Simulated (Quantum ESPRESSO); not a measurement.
Input and output of a self-consistent single point for Mg2Sn in the cubic Laves (MgCu2-type) structure (Fd-3m, 6 atoms in the cell), not its ambient antifluorite phase (Fm-3m) (Quantum ESPRESSO).

Level of theory: BLYP, GBRV 1.5 ultrasoft (PBE) pseudopotentials (plane waves; Quantum ESPRESSO 7.5).

```xyz
6
Lattice="-4.1742 0.0000 4.1742 0.0000 4.1742 4.1742 -4.1742 4.1742 0.0000" Properties=species:S:1:pos:R:3 pbc="T T T"
Mg    -5.2177     5.2177     5.2177
Mg    -3.1306     5.2177     3.1306
Mg    -3.1306     3.1306     5.2177
Mg    -5.2177     3.1306     3.1306
Sn     0.0000     0.0000     0.0000
Sn    -2.0871     2.0871     2.0871
```

Reference input (self-consistent single point, DFT, PBEsol, plane waves, GBRV 1.5 ultrasoft (PBESOL) pseudopotentials): ecutwfc = 40 Ry; ecutrho = 200 Ry; occupations = smearing; smearing = cold; degauss = 0.0147 Ry; potentials = {Mg: mg_pbesol_v1.4.uspp.F.UPF, Sn: sn_pbesol_v1.4.uspp.F.UPF}; K_POINTS = automatic 7 7 7 0 0 0; conv_thr = 1e-09 Ry; mixing_beta = 0.5. This run's input differs from it in these lines:

```diff
@@ -18,2 +18,3 @@
     degauss = 0.0147
+    input_dft = 'blyp'
 /
@@ -24,4 +25,4 @@
 ATOMIC_SPECIES
-Mg    24.3050  mg_pbesol_v1.4.uspp.F.UPF
-Sn   118.7100  sn_pbesol_v1.4.uspp.F.UPF
+Mg    24.3050  mg_pbe_v1.4.uspp.F.UPF
+Sn   118.7100  sn_pbe_v1.4.uspp.F.UPF
 ATOMIC_POSITIONS angstrom
```

Output, abridged:

```
     Self-consistent Calculation

     iteration #  1     ecut=    40.00 Ry     beta= 0.50

     total energy              =    -818.59661102 Ry
     estimated scf accuracy    <       2.39166396 Ry

     iteration #  2     ecut=    40.00 Ry     beta= 0.50

     total energy              =    -818.90824435 Ry
     estimated scf accuracy    <       0.11719339 Ry

     iteration #  3     ecut=    40.00 Ry     beta= 0.50

     total energy              =    -818.92345288 Ry
     estimated scf accuracy    <       0.01178944 Ry

   [... 5 blocks of this kind left out ...]

     iteration #  9     ecut=    40.00 Ry     beta= 0.50

     total energy              =    -818.92364047 Ry
     estimated scf accuracy    <          3.3E-09 Ry

     iteration # 10     ecut=    40.00 Ry     beta= 0.50
     End of self-consistent calculation

     the Fermi energy is     8.0905 ev

!    total energy              =    -818.92364048 Ry
     estimated scf accuracy    <          2.2E-10 Ry
     smearing contrib. (-TS)   =      -0.00168050 Ry
     internal energy E=F+TS    =    -818.92195997 Ry

     convergence has been achieved in  10 iterations

     Forces acting on atoms (cartesian axes, Ry/au):

     atom    1 type  1   force =     0.00000000    0.00000000   -0.00000000
   [... zero for the other atoms too ...]

     Total force =     0.000000     Total SCF correction =     0.000000

          total   stress  (Ry/bohr**3)                   (kbar)     P=       15.17
   0.00010314   0.00000000   0.00000000           15.17        0.00        0.00
   0.00000000   0.00010314  -0.00000000            0.00       15.17       -0.00
   0.00000000  -0.00000000   0.00010314            0.00       -0.00       15.17

   JOB DONE.
```

The run converged in 10 iterations. Against the reference run the pressure goes from -1.66 to 1.52 GPa.

The starting cell comes from a database of computed structures (which also holds hypothetical and non-ambient phases and stackings), without a prior relaxation at this level.

Cost on one core of a shared machine: roughly 2 min.
